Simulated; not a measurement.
Variants of one calculation on SrTe (Fm-3m, 2 atoms in the cell)

```yaml
crystal:
  lattice:
    - [0.00000, 3.38537, 3.38537]
    - [3.38537, 0.00000, 3.38537]
    - [3.38537, 3.38537, 0.00000]
  atoms:
    - { symbol: Sr, position: [0.00000, 0.00000, 0.00000] }
    - { symbol: Te, position: [0.50000, 0.50000, 0.50000] }
```

Base run A: PBE, self-consistent single point.

Its settings: basis.ecutwfc = 30.9 Ry; kpoints.mp_grid.grid = 9 9 9; hamiltonian.xc = pbe; hamiltonian.pseudopotentials = {kind: paw} (the program's default PAW files); scf.occupations.method = fixed.

The starting cell comes from a database of computed structures (which also holds hypothetical and non-ambient phases and stackings), without a prior relaxation at this level. Its lattice was rescaled by a random factor within 2.5 % of one. Spin-orbit coupling is off. The program's pressure includes its estimate of the finite-basis (Pulay) stress.

ΔF is the free energy per atom less that of run A. A dash stands where there is no value to compare (another energy zero or no entropy term, no result, no spin, no clean gap, or a mesh too coarse for one). Total energies depend on the potentials, the functional and any Hubbard or dispersion term, so they are compared only between runs that share all of them.

Run A gave: pressure (GPa) -0.72; gap on the mesh (eV) 1.869; k-points 35; valence electrons 26.

Runs:
- B: kpoints.mp_grid.grid: 9 9 9 → 6 6 6
- C: hamiltonian.xc: pbe → lda; magnetization.noncollinear: default → true; magnetization.spin_orbit: default → true [LDA (PW92) with spin-orbit coupling]
- D: kpoints.mp_grid.grid: 9 9 9 → 7 7 7
- E: scf.convergence.dr2_threshold: default (1e-07 eV) → 1e-12 eV
- F: 3 x 1 x 1 supercell, mesh divided to match; kpoints.mp_grid.grid: 9 9 9 → 3 9 9
- G: scf.mixing.preconditioner: default (the program chose none) → local_kerker
- H: scf.mixing.algorithm: default (the program chose MSR1) → msr1

What does run C change against A?

The pressure goes from -0.72 to -3.42 GPa and the gap on the mesh goes from 1.869 to 1.471 eV.

| run | ΔF (meV/atom) | pressure (GPa) | gap on the mesh (eV) | k-points | valence electrons |
|---|---|---|---|---|---|
| A | 0.00 | -0.72 | 1.869 | 35 | 26 |
| B | 0.35 | -0.71 | 1.837 | 16 | 26 |
| C | – | -3.42 | 1.471 | 35 | 26 |
| D | 0.09 | -0.71 | 1.889 | 20 | 26 |
| E | 0.00 | -0.72 | 1.869 | 35 | 26 |
| F | 0.00 | -0.72 | 1.869 | 31 | 78 |
| G | 0.00 | -0.72 | 1.869 | 35 | 26 |
| H | 0.00 | -0.72 | 1.869 | 35 | 26 |

Keys are those of the program.
